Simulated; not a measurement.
Functionals compared on the (100) surface of cubic CsSnBr3 (a phase of room or higher temperature, not the 0 K ground state) in its 1x1 cell (cut with top plane Br + Cs, bottom plane 2 Br + Sn), relaxed from an ideal cut (the real face may reconstruct), with unlike faces, outermost plane spacing 2.95 Å in the ideal cut, in the program (plane waves, PAW). The structure was relaxed with PBE; the other rows are single points on it, each with its references at the same level. Cutoff 420 eV (500 eV for r2SCAN). The surface energy is the mean of two unlike faces. HSE06 used the coarser mesh 3x3x1.

Slab: 15 atoms, Br9Cs3Sn3, 14.7 Å thick at the start; k 5x5x1, smearing 0.025 eV, dipole-corrected; all atoms relaxed; symmetry of the start imposed; no spin, no spin-orbit, no U. These notes are the PBE run's.

| functional | surface energy (J/m²) | rough cost of the single point |
|---|---|---|
| PBE | 0.09 | – |
| LDA | 0.13 | about 70 core-seconds (a rough figure) |
| PBEsol | 0.10 | roughly 80 core-seconds |
| RPBE | 0.06 | very roughly 70 core-seconds |
| r2SCAN | 0.11 | very roughly 2.3 core-minutes |
| HSE06 | 0.11 | around 20 core-minutes (rough) |

The program is an electronic-structure code.
